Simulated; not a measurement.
BGeCN (model structure, started from the AlSiCN type, R3m, No. 160, 4 atoms in the cell), treated with HSE06 (PAW).

Run with plane-wave cutoff 460 eV, 10×10×10 k mesh, Fermi–Dirac smearing 0.05 eV, scalar-relativistic PAW data made under PBE.

Cell (relaxed with PBEsol):

```
CELL_PARAMETERS angstrom
      1.45990     0.84287     4.78175
     -1.45990     0.84287     4.78175
      0.00000    -1.68575     4.78175
ATOMIC_POSITIONS crystal
  B  0.00252 0.00252 0.00252
  N  0.88829 0.88829 0.88829
  Ge 0.49547 0.49547 0.49547
  C  0.36368 0.36368 0.36368
```

Question: What does this level give for the band gap and smallest direct gap on the k points sampled?

Answer: 
* **band gap**: 1.36 eV (on the SCF k mesh) (indirect)
* **smallest direct gap on the k points sampled**: 2.48 eV

Note: PBE has no gap here, and a hybrid on a coarse mesh can open a false one; the relaxation could raise the start's symmetry but not lower it, so the cell can be a saddle point; cell and atoms aren't relaxed at this level (largest force component 0.49 eV/Å, pressure -1.4 GPa).

Spin–orbit coupling is not included.

Computed values are for the static lattice.

A model structure was made by putting elements into a prototype or built by hand; it is no filed structure, need not be a known phase, and can be a saddle point held by its symmetry.
